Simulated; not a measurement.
The reference is BN in the h-BN type structure (space group P6_3/mmc, No. 194; a = 2.5058 Å, c = 6.6162 Å; layered, stacked along the Cartesian z axis). Axes: x lies along a and z along c of the hexagonal cell.

Method: PBE-D3(BJ), PAW, cutoff 420 eV, scalar-relativistic without spin-orbit coupling, earlier PAW set.

For the base:

The band gap comes out as 4.24 eV and the pressure comes out as -0.01 GPa.

Modification: the cell is compressed by 0.92 % along x with no lateral relaxation, atoms relaxed at fixed cell.

What happens to the band gap?

The band gap decreases by 0.02 eV (4.24 eV → 4.22 eV).

Predict the new pressure.

The pressure (mean of the normal stresses, compression positive) increases by 3.393 GPa, from -0.01 GPa to 3.39 GPa.

The cells carry an imposed strain or load. No phonon test of stability was made.
